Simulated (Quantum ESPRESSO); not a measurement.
**Relaxation of cell and atoms of Ag (Fm-3m, 1 atom in the cell) at several settings**

```xyz
1
Lattice="-2.0081 0.0000 2.0081 0.0000 2.0081 2.0081 -2.0081 2.0081 0.0000" Properties=species:S:1:pos:R:3 pbc="T T T"
Ag     0.0000     0.0000     0.0000
```

Base: PBE, PseudoDojo stringent norm-conserving (PBE) pseudopotentials run with Quantum ESPRESSO. Its settings: ecutwfc = 85 Ry; occupations = smearing; smearing = marzari-vanderbilt; degauss = 0.0036749 Ry; potentials = {Ag: Ag.upf}; K_POINTS = automatic 19 19 19 0 0 0; conv_thr = 1e-10 Ry; mixing_beta = 0.7. Starting volume 16.19 Å³ per atom.

Each line gives the change from the base single point and the result:

- calculation: scf → vc-relax; tprnfor: true → default; tstress: true → default; press: default → 100 kbar: pressure 10.02 GPa; final cell a = b = c = 2.8492 Å, α = β = γ = 60.00°; final volume per atom 16.36 Å³; relaxation steps 2; free energy against the base single point -10.9 meV/atom.
- calculation: scf → vc-relax; tprnfor: true → default; tstress: true → default; ecutwfc: 85 Ry → 51 Ry: pressure -64.36 GPa; final cell a = 2.6855 Å, b = 2.6855 Å, c = 2.6855 Å, α = 60.00°, β = 60.00°, γ = 60.00°; final volume per atom 13.70 Å³; relaxation steps 3; free energy against the base single point 2234.3 meV/atom. This cell is an artefact: 51 Ry is too low for these pseudopotentials, so a false (Pulay) stress shrank the cell while the set of plane waves was held fixed. The last pressure and energy come from a new set of plane waves at the final cell, which is why the pressure is far from zero.
- calculation: scf → vc-relax; tprnfor: true → default; tstress: true → default; potentials: PseudoDojo standard norm-conserving (PBESOL) [DFT, PBEsol, plane waves, PseudoDojo standard norm-conserving (PBESOL) pseudopotentials]: pressure 0.06 GPa; final cell a = b = c = 2.865 Å, α = β = γ = 60.00°; final volume per atom 16.63 Å³; relaxation steps 3.

The starting cell comes from a database of computed structures (which also holds hypothetical and non-ambient phases and stackings), without a prior relaxation at this level. Its lattice was rescaled by a random factor within 2.5 % of one.
